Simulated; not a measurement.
Consider a 12-atom supercell of Mo in the bcc (W type) structure (space group Im-3m, No. 229; a = 3.151 Å) at its relaxed geometry.

Level of theory: r2SCAN (PAW; 500 eV plane waves; without spin-orbit coupling).

For the base:

| Property | Result |
|---|---|
| Pressure | 0.3 GPa |
| Mean distance from the defect site to its nearest host atoms | 2.73 Å |

Modification: one Mo atom is replaced by Ni, atoms relaxed at fixed cell, starting from a slightly rattled geometry.

### Question
What does the calculation give for the largest displacement of a host atom from its site in the perfect cell, pressure and mean distance from the defect site to its nearest host atoms after the change?

### Answer
The largest displacement of a host atom from its site in the perfect cell comes out as 0.06 Å; the pressure drops by 6.1 GPa, from 0.3 GPa to -5.8 GPa; the mean distance from the defect site to its nearest host atoms stays 2.73 Å.

Other magnetic orders, which the real material may have, were not ruled out. The cell is small, so the values are those of an ordered compound at a high defect concentration; dilute-limit values will differ. Seeded moments were not kept for Ni on a Mo site. Spin-polarised in the final run: Ni on a Mo site; the other runs are not. The defect cell is spin-polarised and ends with 0.0 μB.
